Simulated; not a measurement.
**Quick settings and what they miss: GaNi3 (P6_3/mmc, 8 atoms in the cell)**

Self-consistent single point.

```xyz
8
Lattice="5.1175 0.0000 0.0000 -2.5588 4.4319 0.0000 0.0000 0.0000 4.1387" Properties=species:S:1:pos:R:3 pbc="T T T"
Ga     2.5588     1.4773     1.0347
Ga     0.0000     2.9546     3.1040
Ni     1.2602     0.7276     3.1040
Ni     1.2986     3.7044     1.0347
Ni     0.0000     1.4551     1.0347
Ni     2.5588     2.9768     3.1040
Ni     3.8574     0.7276     3.1040
Ni    -1.2986     3.7044     1.0347
```
Moments meant for the start (each program seeds them in its own way; μB, in the order of the atoms Ga Ga Ni Ni Ni Ni Ni Ni): 0.0 0.0 2.0 2.0 2.0 2.0 2.0 2.0.

Method: LDA (PW92), harder PAW files (source: dft) made with PBE (plane waves).

Base settings: basis.ecutwfc = 1020 eV; kpoints.mp_grid.grid = 5 5 6; hamiltonian.xc = lda; hamiltonian.pseudopotentials = {kind: paw, source: dft}; magnetization.spin_polarized = true; scf.occupations.method = gaussian; scf.occupations.width = 0.1 eV.

Tight run (finer mesh or higher cutoff; not a proven limit): basis.ecutwfc: 1020 eV → 1430 eV; kpoints.mp_grid.grid: 5 5 6 → 7 7 9; scf.convergence.dr2_threshold: default (1e-07 eV) → 1e-09 eV. It gave Fermi level (on the code's own zero) 17.12 eV; pressure -17.90 GPa; largest force (vector length) 0.060 eV/Å; size of the cell's spin moment 1.04 μB.

Quick runs, as changes from the base:
- A: the base itself
- B: basis.ecutwfc: 1020 eV → 815 eV; kpoints.mp_grid.grid: 5 5 6 → 6 6 6
- C: kpoints.mp_grid.grid: 5 5 6 → 4 4 4; scf.occupations.width: 0.1 eV → 0.5 eV
- D: basis.ecutwfc: 1020 eV → 715 eV; kpoints.mp_grid.grid: 5 5 6 → 4 4 4; scf.occupations.method: gaussian → fermi_dirac; scf.occupations.width: 0.1 eV → 0.136 eV

Energies are extrapolated to zero smearing width, which holds to low order in the width alone.

The count of work is k-points × plane waves × bands × iterations; it is no time. Core times come from one kind of shared machine and are given to one figure; runs under 30 s give none.

Pressures in the table are the program's without its Pulay estimate, at a fixed set of plane waves; the tight run's value above holds the estimate.

The starting cell comes from a database of computed structures (which also holds hypothetical and non-ambient phases and stackings), without a prior relaxation at this level. Its lattice was rescaled by a random factor within 2.5 % of one. The moments shrank to a small part of their start, a low-spin state that need not be the lowest. Runs C and D ended with no moment at all, so their misses also hold the change from a magnetic to a non-magnetic state. The program warned that a starting moment was not kept. In the base run, with a pressure of about -18 GPa the cell is away from its equilibrium volume at this level.

| run | energy less tight (meV/atom) | pressure less tight (GPa) | largest miss in a force vector (eV/Å) | size of the net moment less tight (μB/atom) | count of work / tight | core time / tight (rough) |
|---|---|---|---|---|---|---|
| A | 2.9 | -0.03 | 0.008 | 0.00 | 0.30 | 0.3 |
| B | 16.6 | -2.17 | 0.006 | 0.00 | 0.30 | 0.3 |
| C | -4.0 | 0.70 | 0.057 | -0.13 | 0.18 | 0.2 |
| D | 108.4 | -14.30 | 0.057 | -0.13 | 0.11 | 0.2 |

Among the runs at the tight run's level, the energy misses run in size from 2.9 to 108.4 meV/atom.

Left out of this page: 1 run of the series outside the window shown, repeating another row's setting, or not comparable; 1 run of the series unsound by tests on forces, stress, charge or solver warnings.

Keys are those of the program.
